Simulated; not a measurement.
The parent structure is Pt in the fcc (Cu type) structure (space group Fm-3m, No. 225; relaxed with 0.1 eV smearing).

```xyz
1
Lattice="0.0000 1.9860 1.9860 1.9860 0.0000 1.9860 1.9860 1.9860 0.0000" Properties=species:S:1:pos:R:3 pbc="T T T"
Pt     0.0000     0.0000     0.0000
```

Cartesian axes are those of the cell as printed.

Calculations: plane-wave PAW DFT at the PBE level (unnamed code 420 eV), scalar-relativistic without spin-orbit coupling.

Base values:

* **Shortest interatomic distance**: 2.809 Å

The change: uniaxial strain ε_zz = −1.00 %, all other strain components held at zero, atoms relaxed at fixed cell.

Task: What happens to the shortest interatomic distance?

Result: The shortest interatomic distance drops by 0.014 Å, from 2.809 Å to 2.795 Å.

Task: What does the calculation give for the stress after the change?

Result: The stress (xx, yy, zz, yz, xz, xy; compression positive) is (2.2, 2.2, 3.2, 0.0, 0.0, 0.0) GPa.

Task: How does this affect the energy relative to the base?

Result: The energy rises by 1.5 meV/atom.

No phonon test of stability was made. The final runs are not spin-polarised.
